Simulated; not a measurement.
Point defects in KBr

The reference is a 16-atom supercell of KBr in the rock salt structure (space group Fm-3m, No. 225; a = 6.705 Å) at its relaxed geometry.

One neutral defect a cell, atoms relaxed at fixed cell.

Method: PBE (PAW, no spin-orbit coupling).

```csv
case,pressure,largest displacement of a host atom from its site in the perfect cell
perfect supercell,0.0 GPa,–
K on a Br site (antisite),1.2 GPa,…
Cl on a Br site,…,0.05 Å
"Br on a K site (antisite), symmetric start",0.1 GPa,0.07 Å
Br vacancy,0.1 GPa,0.04 Å
```

Question: What belongs in the blanks?

Answer: 
- K on a Br site (antisite), largest displacement of a host atom from its site in the perfect cell: 0.53 Å
- Cl on a Br site, pressure: -0.2 GPa

Perfect KBr is non-magnetic; other spin states of the defect cells were not ruled out. The cell is small, so the values are those of an ordered compound at a high defect concentration; dilute-limit values will differ. The mesh was chosen for an insulator and is coarse for the gapless case. Defects with a symmetric start kept the site's symmetry and may sit on a saddle; the others started slightly shaken. Seeded moments were not kept for K on a Br site (antisite), Cl on a Br site and Br vacancy.
